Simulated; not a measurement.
A stack in vacuum: 4 layers of MoSSe, started at antiparallel, shifted by (1/3,2/3) (MoSSe trigonal-prismatic (1H), each layer with S below and Se above; facing S atop Se, which symmetry holds and which is mostly a maximum against sliding).

The numbers are results of PBE+D3(BJ) (plane waves to 420 eV, PAW), not measurements. No spin–orbit coupling; the runs are not spin-polarised; PBE gaps are too small against experiment. Its k-point mesh 12×12×1, Fermi–Dirac width 0.01 eV. A dipole correction is on.

Predict its spacing and gap.


- gap between facing atomic planes = 3.54, 3.54, 3.54 Å
- step of the vacuum level across the stack (top less bottom) = -2.37 eV
- PBE gap over the mesh and listed points off it = 0.02 eV, indirect (lowest direct gap 0.05 eV)
- valence and conduction edges under the vacuum level of the lower face = 5.97 and 5.94 eV
